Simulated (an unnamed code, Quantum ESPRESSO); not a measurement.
**ZrN (Fm-3m, 2 atoms in the cell) computed with different codes at matched settings**

Self-consistent single point.

```
ZrN
1.0
    0.00000     2.29427     2.29427
    2.29427     0.00000     2.29427
    2.29427     2.29427     0.00000
Zr N
1 1
Direct
  0.50000   0.50000   0.50000
  0.00000   0.00000   0.00000
```

Shared settings, as the unnamed code writes them: kpoints.mp_grid.grid = 10 10 10; magnetization.spin_orbit = true; scf.occupations.method = fermi_dirac; scf.occupations.width = 0.136 eV. Potentials and cutoffs stand in the table.

| code | model | pressure (GPa) | cutoff |
|---|---|---|---|
| Quantum ESPRESSO | LDA (PZ), spin-orbit coupling, PSlibrary fully relativistic PAW (LDA, semicore) pseudopotentials | -10.20 | 55 Ry |
| unnamed code | LDA (PW92) with spin-orbit coupling, PAW files made with PBE | -10.93 | default |

The spread over the programs that give each value: pressure within 0.73 GPa.

The unnamed code's pressure is given at a fixed set of plane waves, as the other plane-wave codes print theirs; with its correction for the finite basis it is -10.63 GPa (the shift of 0.30 GPa shows how far the cutoff is from converged). The same LDA comes in different parametrisations, which differ slightly.

The starting cell comes from a database of computed structures (which also holds hypothetical and non-ambient phases and stackings), without a prior relaxation at this level.

Left out of this page: ABINIT (failed or unconverged); Elk and FLEUR (not drawn, or without a comparable value).

Keys are those of the unnamed code.
